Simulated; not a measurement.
Na2Te: biaxial strain +3.00 %, plane normal [001], relaxed out of plane

The parent structure is Na₂Te in the anti-fluorite structure (space group Fm-3m, No. 225; a = 7.246 Å). Axes: x, y, z lie along the cube axes.

One thing is altered: tensile biaxial strain of 3.00 % in the plane normal to [001], as in epitaxy on a mismatched substrate; the out-of-plane cell vector and the atoms relax.

All numbers come from plane-wave PAW DFT at the PBEsol level (unnamed code 420 eV), spin-orbit coupling left out. k-mesh 8×8×8 (Γ-centred); smearing 0.05 eV (Fermi–Dirac).

The volume per atom increases by 1.203 Å³ (31.70 Å³ → 32.91 Å³) and the space group goes from Fm-3m (No. 225) to I4/mmm (No. 139). The shortest interatomic distance increases by 0.078 bohr, from 5.929 bohr to 6.007 bohr and the energy goes up by 6.4 meV/atom. The pressure (mean of the normal stresses, compression positive) shrinks by 0.71 GPa, from 0.01 GPa to -0.70 GPa and the band gap falls by 0.16 eV (2.02 eV → 1.86 eV). The gap character remains direct at Γ and the electron mass stays 0.21 mₑ (at Γ). The hole mass is 0.28 mₑ out of plane, 1.5 mₑ in plane (at Γ) and the valence-band top at Γ (three highest levels, from the VBM) goes from 0.00, 0.00, 0.00 eV to 0.00, -0.09, -0.09 eV. The out-of-plane strain amounts to -2.16 % and the ratio −ε⊥/ε∥ amounts to 0.72.

Final structure (turned so that z lies along the plane normal):

```
Na2Te
1.0
    5.27744     0.00000     0.00000
    0.00000     5.27744     0.00000
    2.63872    -2.63872     3.54468
Na Te
2 1
Direct
  0.75000   0.75000   0.50000
  0.25000   0.25000   0.50000
  0.00000   0.00000   0.00000
```

Spin-orbit coupling, missing from the scalar runs, can matter with Te. Masses are band curvatures over ±0.01 Å⁻¹ around the edge. Whether these cells are dynamically stable was not tested. k-point labels follow each cell's own Brillouin zone.
